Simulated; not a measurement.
We consider SnTe (model structure, started from the alpha GeTe type, R3m, No. 160, 2 atoms in the cell), described by HSE06 (PAW).

Settings: plane-wave cutoff 500 eV, 8×8×8 k mesh, Fermi–Dirac smearing 0.05 eV, scalar-relativistic PAW data made under PBE.

Cell (relaxed with r²SCAN):

Space group R3m, hexagonal axes (No. 160); a = 4.4900 Å, b = 4.4900 Å, c = 11.2853 Å, α = 90.00°, β = 90.00°, γ = 120.00°

| atom | site | symmetry | x | y | z |
|---|---|---|---|---|---|
| Sn | 3a | 3m | 0.0000 | 0.0000 | 0.2394 |
| Te | 3a | 3m | 0.0000 | 0.0000 | 0.7606 |
(The calculation used a cell of 2 atoms; values per cell refer to that cell.)

Task: Give the computed band gap.

Result: 
- band gap = 0.49 eV (on the SCF k mesh)

Note: exact exchange on metals is sensitive to the k mesh and can open a false gap; the relaxation could raise the start's symmetry but not lower it, so the cell can be a saddle point; cell and atoms aren't relaxed at this level (largest force component 0.02 eV/Å, pressure -0.3 GPa).

Spin–orbit coupling is not included; with these elements it can move the gap by several tenths of an eV or more.

Static lattice: no zero-point or thermal effects.

A model structure was made by putting elements into a prototype or built by hand; it is no filed structure, need not be a known phase, and can be a saddle point held by its symmetry.
